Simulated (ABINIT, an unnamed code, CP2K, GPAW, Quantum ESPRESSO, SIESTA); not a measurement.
WSi2 (P1, 3 atoms in the cell) computed with different codes at matched settings

Self-consistent single point, at a second geometry (lattice scaled by 0.98). First geometry:

```
CELL_PARAMETERS angstrom
     -1.60500     1.60500     3.91500
      1.60500    -1.60500     3.91500
      1.60500     1.60500    -3.91500
ATOMIC_POSITIONS crystal
  Si 0.66474 0.66077 0.99957
  Si 0.32434 0.33524 0.97244
  W  0.01092 0.00399 0.02799
```

Shared settings, as the unnamed code writes them: kpoints.mp_grid.grid = 7 7 9; scf.occupations.method = gaussian; scf.occupations.width = 0.136 eV. Potentials and cutoffs stand in the table.

| code | model | ΔF from the first geometry (meV/atom) | pressure (GPa) | largest force (eV/Å) | cutoff |
|---|---|---|---|---|---|
| GPAW | PBE, GPAW PAW datasets PBE (gpaw-data 1.0.1) | 77.7 | 24.72 | 2.644 | 600 eV |
| unnamed code | PBE, PAW files | 73.6 | 23.74 | 2.596 | default |
| ABINIT | PBE, norm-conserving pseudopotentials (PseudoDojo nc-sr-05 PBE standard) | 73.5 | 23.70 | 2.599 | 37 Ha |
| Quantum ESPRESSO | PBE, GBRV 1.5 ultrasoft (PBE) pseudopotentials | 73.2 | 22.20 | 2.602 | 40 Ry |
| CP2K | PBE, GPW, DZVP-MOLOPT-SR-GTH basis, GTH-PBE potentials (GTH_POTENTIALS) | 70.2 | 22.90 | 2.561 | grid 500 Ry |
| SIESTA | GGA PBE, numerical atomic orbitals TZP, PseudoDojo PBE standard norm-conserving potentials (rewritten from UPF to PSML) | 75.3 | 23.87 | 2.594 | grid 350 Ry |

For Quantum ESPRESSO (by 1.4 GPa) the energy change implies a higher mean pressure, against the two pressures, than for the other programs: a sign of finite-basis (Pulay) stress.

Size of the force on each atom (eV/Å): Sizes of forces hide their directions.

```
code                Si1    Si2     W3
----------------  -----  -----  -----
GPAW              0.696  2.644  2.260
unnamed           0.678  2.596  2.222
ABINIT            0.677  2.599  2.230
Quantum ESPRESSO  0.684  2.602  2.224
CP2K              0.681  2.561  2.175
SIESTA            0.678  2.594  2.202
```

On the unnamed code's run: spin-orbit coupling is off. Spin polarisation is off.

The spread over the programs that give each value: ΔF from the first geometry within 7.5 meV/atom; pressure within 2.52 GPa; largest force within 0.083 eV/Å.

CP2K and SIESTA use small atom-centred bases, whose incompleteness enters pressures, forces and empty levels differently from a plane-wave cutoff. The unnamed code's pressure is given at a fixed set of plane waves, as the other plane-wave codes print theirs; with its correction for the finite basis it is 23.79 GPa. In the pressure, GPAW (by 1.00) and Quantum ESPRESSO (by 1.52) lie more than 1 GPa from the median of the plane-wave programs.

The starting cell has typed, rounded lattice constants, without a prior relaxation at this level. Its atoms were displaced at random from the sites of space group no. 139. For this run, on top of that: lattice scaled by 0.98.

Left out of this page: Elk (not drawn, or without a comparable value).

Keys are those of the unnamed code.
